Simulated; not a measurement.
# KF: biaxial strain −2.50 %, plane normal [001], relaxed out of plane

Base system: KF in the rock salt structure (space group Fm-3m, No. 225; a = 5.421 Å). Axes: x, y, z lie along the cube axes.

It is then changed as follows: compressive biaxial strain of 2.50 % in the plane normal to [001], as in epitaxy on a mismatched substrate; the out-of-plane cell vector and the atoms relax.

Level of theory: PBE, PAW, cutoff 420 eV, no SOC. Settings: 11×11×11 k-points, 0.05 eV Fermi–Dirac smearing.

| quantity | base | changed | shift |
|---|---|---|---|
| volume per atom | 19.91 Å³ | 19.17 Å³ | -0.74 Å³ |
| space group | Fm-3m (No. 225) | I4/mmm (No. 139) | – |
| energy relative to the base (free energy F) | 0 meV/atom | +5.8 meV/atom | +5.8 meV/atom |
| band gap | 5.96 eV | 6.13 eV | +0.17 eV |
| gap character | direct at Γ | direct at Γ | – |
| electron mass | 0.55 mₑ (at Γ) | 0.52 mₑ out of plane, 0.56 mₑ in plane (at Γ) | – |
| valence-band top at Γ (three highest levels, from the VBM) | 0.00, 0.00, 0.00 eV | 0.00, 0.00, -0.05 eV | – |
| out-of-plane strain | – | +1.27 % | – |
| ratio −ε⊥/ε∥ | – | 0.51 | – |
| mean in-plane stress (compression positive) | – | +2.0 GPa | – |

Effective masses come from finite differences of ±0.01 Å⁻¹. Whether these cells are dynamically stable was not tested. Labels are those of the standard path for the cell's own space group.
